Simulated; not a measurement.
**Pulling apart fcc Pd on a (110) plane**

A periodic column of 9 atoms of fcc Pd on a (110) plane, 12.5 Å high with a cross-section of 11.00 Å², is opened rigidly by δ between two planes (Pd and Pd) that lie 1.39 Å apart in the crystal; no atom relaxes. E is the energy per area over the closed crystal. It reaches 3.28 J/m² at δ = 3.5 Å and 3.313 J/m² at 7 Å, which is taken as W, the work of separation into unrelaxed faces. Rose's binding relation, made for metals, has E = W·[1 - (1 + t)·exp(-t)] with t = δ/λ, so each row gives a t, and t should be a line through zero in δ. At large t a small error in W moves t much: 1 % in W is about 0.05 at t = 3. Calculation: PBE (plane waves to 420 eV, PAW). All rows share a 15×11×4 k mesh and Fermi-Dirac smearing of 0.1 eV (energies taken to zero smearing), without spin polarisation or spin-orbit coupling.

| δ (Å) | t | E (J/m²) |
|---|---|---|
| 0.30 | 0.52 | 0.316 |
| 0.45 | 0.77 | 0.602 |
| 0.60 | 1.03 | 0.913 |
| 0.80 | 1.38 | 1.324 |
| 1.00 | 1.72 | 1.704 |
| 1.70 | ? | ? |

Task: Using a straight line, estimate the missing t at δ = 1.70 from the other rows, showing the fit.

Result: With u = δ - 0.63, the rows have u = -0.33000, -0.18000, -0.03000, 0.17000, 0.37000. Means: u 0, t 1.084. About the means, the sum of products is 0.52990 and the sum of squares of u is 0.30800; the slope is their ratio. Least squares gives t = 1.084 + 1.720·u. Residuals (row less fit): 0.004, -0.004, -0.002, 0.004, 0.000; standard error 0.004 (degrees of freedom: 3). The slope gives λ = 0.58 Å, and the line's value at δ = 0 is 0.00, where the relation has zero. The relation's largest opening stress is W/(e·λ) = 3.313/(2.718 × 0.58) × 10 = 21 GPa; the steepest step between computed openings has 21 GPa. At the withheld row, u = 1.07000, so t = 1.084 + 1.720 × 1.07000 = 2.924. The calculation gives 2.99, 0.066 above the prediction (2.7 % of the range of t in the table). The row lies outside the fitted rows, so this is an extrapolation.

 Openings of 0.15, 1.3, 2.2 and 2.8 Å were run too and aren't shown. Only series are tabulated where E rises all the way to W of 0.6 J/m² or more and the shown t lie near a line through zero, so the table doesn't show how often the relation holds. Pd is near a magnetic instability, which these runs can't show.

In energy, the predicted t means E = 3.313 × [1 - (1 + 2.92)·exp(-2.92)] = 2.61 J/m², against 2.65 J/m² from the run.

Each row is one calculation, so residuals can be the form's limits or numerical noise.
